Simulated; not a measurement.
The parent structure is ZnSiP$_{2}$ in the chalcopyrite structure (space group I-42d, No. 122).

```
CELL_PARAMETERS angstrom
     -2.70935     2.70935     5.26972
      2.70935    -2.70935     5.26972
      2.70935     2.70935    -5.26972
ATOMIC_POSITIONS crystal
  Zn 0.75000 0.25000 0.50000
  Zn 0.00000 0.00000 0.00000
  Si 0.25000 0.75000 0.50000
  Si 0.50000 0.50000 0.00000
  P  0.14230 0.12500 0.51730
  P  0.60770 0.62500 0.48270
  P  0.37500 0.85770 0.98270
  P  0.87500 0.39230 0.01730
```

Cartesian axes are those of the cell as printed.

All numbers come from PBE (PAW; 420 eV plane waves; no SOC).

Base values:

```
Property                            Result
-----------------------------  -----------
Pressure                          0.00 GPa
Band gap                           1.36 eV
Width of the top valence band      1.19 eV
Gap character                  direct at Γ
```

Modification: compressive biaxial strain of 2.41 % in the plane normal to [001], as in epitaxy on a mismatched substrate; the out-of-plane cell vector and the atoms relax.

How does this affect the pressure?

The pressure (mean of the normal stresses, compression positive) goes from zero to 2.37 GPa.

What happens to the band gap?

The band gap falls by 0.023 eV (1.36 eV → 1.33 eV).

How does this affect the ratio −ε⊥/ε∥?

The ratio −ε⊥/ε∥ is 0.90.

Estimate the effect on the width of the top valence band.

The width of the top valence band drops by 0.04 eV (1.19 eV → 1.15 eV).

Predict the new gap character.

The gap character changes from direct at Γ to indirect, Γ → M–S (33 % along).

Stability against distortions was not tested.
